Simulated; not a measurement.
Start of a relaxation of blue-P on blue-P on blue-P (facing P atop P, which symmetry holds and which is mostly a maximum against sliding; blue-P a predicted or substrate-bound sheet, here free):

```xyz
6
Lattice="3.2539 0.0000 0.0000 -1.6269 2.8179 0.0000 0.0000 0.0000 28.4200" Properties=species:S:1:pos:R:3 pbc="T T T"
P      0.0000     1.8786     9.0000
P      1.6269     0.9393    10.2400
P      1.6269     0.9393    13.5900
P      0.0000     1.8786    14.8300
P      0.0000     1.8786    18.1800
P      1.6269     0.9393    19.4200
```

Method: PBE+D3(BJ) (plane waves to 420 eV, PAW). No spin–orbit coupling. Its k-point mesh 12×12×1, Fermi–Dirac width 0.01 eV. A dipole correction is on.

Held fixed: the whole cell; free forces relaxed under 0.012 eV/Å.

Q: What does it relax into, and how much energy is released?

A: The energy falls by 0.139 eV, and the end has space group P-3m1, which the start had and the run cannot lower; the largest move of an atom within the cell is 0.571 Å (P1).

```xyz
6
Lattice="3.2539 0.0000 0.0000 -1.6269 2.8179 0.0000 0.0000 0.0000 28.4200" Properties=species:S:1:pos:R:3 pbc="T T T"
P      0.0000     1.8786     8.4286
P      1.6269     0.9393     9.6741
P      1.6269     0.9393    13.5875
P      0.0000     1.8786    14.8329
P      0.0000     1.8786    18.7457
P      1.6269     0.9393    19.9912
```
